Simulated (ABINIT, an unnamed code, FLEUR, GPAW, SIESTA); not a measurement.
# One structure in several programs: a sheet of PtS2 (3 atoms in the cell)

Self-consistent single point.

```yaml
crystal:
  lattice:
    - [3.35403, 0.00000, 0.00000]
    - [-1.67701, 2.90467, 0.00000]
    - [0.00000, 0.00000, 16.79262]
  atoms:
    - { symbol: Pt, position: [0.00000, 0.00000, 0.50000] }
    - { symbol: S, position: [0.33333, 0.66667, 0.58315] }
    - { symbol: S, position: [0.66667, 0.33333, 0.41685] }
```

Shared settings, as the unnamed code writes them: kpoints.mp_grid.grid = 4 4 1; scf.occupations.method = fermi_dirac; scf.occupations.width = 0.1 eV. Potentials and cutoffs stand in the table.

| code | model | largest force (eV/Å) | gap on the mesh (eV) | cutoff |
|---|---|---|---|---|
| SIESTA | GGA PBE, numerical atomic orbitals DZP, PseudoDojo PBE standard norm-conserving potentials (rewritten from UPF to PSML) | 0.090 | 1.285 | grid 300 Ry |
| ABINIT | PBE, PAW (JTH v2.0 PBE PAW) | 0.428 | 1.353 | 21 Ha |
| unnamed code | PBE, PAW files | 0.513 | 1.406 | 420 eV |
| FLEUR | PBE, all-electron FLAPW (FLEUR, film geometry), scalar-relativistic valence | 0.559 | 1.407 | Kmax 4.1 1/bohr |
| GPAW | PBE, GPAW PAW datasets PBE (gpaw-data 1.0.1) | 0.476 | 1.370 | 600 eV |

Gaps are read on the mesh. They change with the mesh (the denser 11 11 1 mesh below gives larger ones), so these values are not converged in the mesh.

On the unnamed code's run: spin-orbit coupling is off.

The spread over the programs that give each value: largest force within 0.469 eV/Å; gap on the mesh within 0.122 eV.

SIESTA uses small atom-centred bases, whose incompleteness enters pressures, forces and empty levels differently from a plane-wave cutoff. FLEUR treats all electrons, but the usual bases taken here (sphere radii, linearisation, local orbitals, empty states) were not tested for convergence, so the values are no reference for the others. In the force vectors, SIESTA (by 0.386) and FLEUR (by 0.083) lie more than 0.08 eV/Å from the median of the plane-wave programs.

On the base mesh (11 11 1) four of these programs gave: unnamed-code gap on the mesh 1.437 eV; ABINIT gap on the mesh 1.396 eV; FLEUR gap on the mesh 1.439 eV; SIESTA gap on the mesh 1.340 eV.

The starting cell was generated: these elements placed on a structure prototype, without a prior relaxation; it need not be a known phase or ordering of this composition. Its lattice was rescaled in the plane by a random factor within 2.5 % of one.

Left out of this page: CP2K (on another mesh); Elk (not drawn, or without a comparable value).

Keys are those of the unnamed code.
